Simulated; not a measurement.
Base system: Ga2Pt (space group Fm-3m, No. 225; a = 5.9216 Å; relaxed with 0.1 eV smearing). Axes: x, y, z lie along the cube axes.

One thing is altered: tensor shear ε_xz = +1.12 % (engineering shear γ = 0.0224), atoms relaxed at fixed cell.

Levels (PAW): PBEsol (420 eV, without spin-orbit coupling); PBEsol+SOC (420 eV, noncollinear with spin-orbit coupling).

The geometry is relaxed with PBEsol.

PBEsol pressure: 0.0 GPa

Task: How does going to PBEsol+SOC change the pressure?

Result: The pressure goes from zero to -0.4 GPa.

Single points use the geometry relaxed with PBEsol. Differences between runs with and without spin-orbit coupling are approximate. The cells carry an imposed strain or load. Stability against distortions was not tested. The runs without spin-orbit coupling are not spin-polarised.
